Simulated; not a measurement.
C (diamond structure), cut as [111] wire, round, centred on atom, 0.41 nm across, its surface passivated with hydrogen (14 C and 18 H atoms per period); geometry relaxed with PBE. The relaxation kept the symmetry of its start, so a lower minimum of less symmetry isn't excluded. The period along the axis is held at the bulk value. With PBE the gap on the k-mesh of the run is 4.95 eV. k-points: Γ-centred 1×1×4 mesh; occupations: Fermi-Dirac, 0.020 eV; spin polarisation not allowed. No spin-orbit coupling.

What gap does HSE06 give on the same geometry and mesh?

5.92 eV, wider by 0.97 eV. The lowest empty level lies near the vacuum level and may be a loosely bound state.
